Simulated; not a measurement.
The parent structure is HgTe in the zinc blende structure (space group F-43m, No. 216; a = 6.573 Å). Axes: x, y, z lie along the cube axes.

All numbers come from Kohn–Sham DFT with the r2SCAN functional, run with PAW and 500 eV plane waves, without spin-orbit coupling.

Base values:

- Shortest interatomic distance: 2.846 Å
- Pressure: 0.0 GPa

Perturbation: uniaxial strain ε_zz = −5.92 %, all other strain components held at zero; the atoms relax in the strained cell.

Task: Predict the new shortest interatomic distance.

Result: The shortest interatomic distance shrinks by 0.055 Å (2.846 Å → 2.791 Å).

Task: How does this affect the energy relative to the base?

Result: The energy grows by 21 meV/atom.

Task: What happens to the pressure?

Result: The pressure (mean of the normal stresses, compression positive) goes from zero to 2.8 GPa.

Stability against distortions was not tested. All final runs are without spin polarisation.
